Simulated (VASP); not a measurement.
## Mg2Ge: stress against strain

Mg2Ge (antifluorite, Fm-3m, 21.395 Å³/atom and stress up to 0.05 GPa in the relaxed cell, cube axes along x, y and z) under an equal strain ε along x and y, with z held. PBEsol in VASP (plane waves, PAW), 480 eV, 8×8×8 Γ-centred mesh, Gaussian smearing 0.05 eV; ions are relaxed, or left where forces stay under 0.02 eV/Å, within the symmetry of each cell. Stress is positive for a compressed cell.

Here s stands for strain and y for stress xx.

| strain (%) | stress xx (GPa) |
|---|---|
| -1.50 | 2.25 |
| -1.00 | 1.48 |
| -0.50 | 0.75 |
| 0.00 | 0.05 |
| 0.50 | -0.62 |
| 1.00 | -1.26 |
| 1.50 | -1.88 |
| 3.00 | ? |

Question: Fit y against s with a straight line, and predict the withheld value at s = 3.00.

Answer: Means: s 0, y 0.110. About the means, the sum of products is -9.6200 and the sum of squares of s is 7.0000; the slope is their ratio. Least squares gives y = 0.110 - 1.3743·s. Residuals (row less fit): 0.079, -0.004, -0.047, -0.060, -0.043, 0.004, 0.071; standard error 0.062 (degrees of freedom: 5). The slope gives the elastic constants C11 + C12 = 137 ± 2 GPa (± standard error of the fit, which holds the terms cut off). At the withheld row, y = 0.110 - 1.3743 × 3.0 = -4.013 GPa. The calculation gives -3.55 GPa, 0.463 GPa above the prediction (8.0 % of the range of y in the table). The row lies outside the fitted rows, so this is an extrapolation. From the scatter of the fitted rows alone, a prediction at this place has a standard error of 0.096 GPa, so the miss is 4.8 times that.

A polynomial of degree 2 through the 12 other runs of the series gives -3.53 there, so most of the miss is curvature that the fit leaves out. This level leaves no gap over 0.05 eV at strain -1.50, -1.00, 1.00, 1.50, 3.00 %. Rows are the converged runs of the series near zero and its far end, less any whose ions stayed unrelaxed beside relaxed ones; series whose fitted rows scatter by over a few per cent of the range, as at a crossing or softening among them, aren't shown in this form. Most that stay on the fit to the last digits aren't either.
